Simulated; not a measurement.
Start of a relaxation of WS2 on BP-ML (WS2 trigonal-prismatic (1H); BP-ML is planar boron phosphide; facing atoms over hollows or bridges; BP-ML a predicted or substrate-bound sheet, here free; layers strained to one cell):

```yaml
crystal:
  lattice:
    - [3.20577, 0.00000, 0.00000]
    - [-1.60289, 2.77628, 0.00000]
    - [0.00000, 0.00000, 24.49000]
  atoms:
    - { symbol: B, position: [0.33333, 0.66667, 0.36750] }
    - { symbol: P, position: [0.66667, 0.33333, 0.36750] }
    - { symbol: S, position: [0.00000, 0.00000, 0.50429] }
    - { symbol: W, position: [0.33333, 0.66667, 0.56840] }
    - { symbol: S, position: [0.00000, 0.00000, 0.63250] }
```

All values below come from PBE+D3(BJ) (plane waves to 420 eV, PAW). Spin–orbit coupling is left out. Its k-point mesh 12×12×1, Fermi–Dirac width 0.01 eV. A dipole correction is on.

Held fixed: the whole cell; free forces relaxed under 0.012 eV/Å.

Q: What does it relax into, and how much energy is released?

A: The energy falls by 0.008 eV, and the end has space group P3m1, which the start had and the run cannot lower; the largest move of an atom within the cell is 0.106 Å (P2).

```yaml
crystal:
  lattice:
    - [3.20577, 0.00000, 0.00000]
    - [-1.60289, 2.77628, 0.00000]
    - [0.00000, 0.00000, 24.49000]
  atoms:
    - { symbol: B, position: [0.33333, 0.66667, 0.37104] }
    - { symbol: P, position: [0.66667, 0.33333, 0.37182] }
    - { symbol: S, position: [0.00000, 0.00000, 0.50213] }
    - { symbol: W, position: [0.33333, 0.66667, 0.56575] }
    - { symbol: S, position: [0.00000, 0.00000, 0.62944] }
```
